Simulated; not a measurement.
C, response to strain

The parent structure is C in the diamond structure (space group Fd-3m, No. 227).

```
CELL_PARAMETERS angstrom
      0.00000     1.78579     1.78579
      1.78579     0.00000     1.78579
      1.78579     1.78579     0.00000
ATOMIC_POSITIONS crystal
  C  0.00000 0.00000 0.00000
  C  0.25000 0.25000 0.25000
```

Cartesian axes are those of the cell as printed.

Strains are applied to the cell and any free atomic positions relax; under biaxial strain the out-of-plane vector relaxes too.

Computed with Kohn–Sham DFT with the PBE functional, run with PAW and 420 eV plane waves, scalar-relativistic without spin-orbit coupling.

Candidates:
(a) biaxial strain +2.50 %, plane normal [001], relaxed out of plane
(b) biaxial strain −0.50 %, plane normal [001], relaxed out of plane
(c) biaxial strain +0.50 %, plane normal [001], relaxed out of plane
(d) biaxial strain +1.00 %, plane normal [001], relaxed out of plane
(e) biaxial strain −3.00 %, plane normal [001], relaxed out of plane

For the base:

```
Property    Value
--------  -------
Band gap  4.13 eV
```

Task: Order them by band gap, lowest first.

Result: (a) biaxial strain +2.50 %, plane normal [001], relaxed out of plane (3.29 eV), (e) biaxial strain −3.00 %, plane normal [001], relaxed out of plane (3.75 eV), (d) biaxial strain +1.00 %, plane normal [001], relaxed out of plane (3.78 eV), (c) biaxial strain +0.50 %, plane normal [001], relaxed out of plane (3.95 eV), (b) biaxial strain −0.50 %, plane normal [001], relaxed out of plane (4.07 eV)

No phonon test of stability was made.
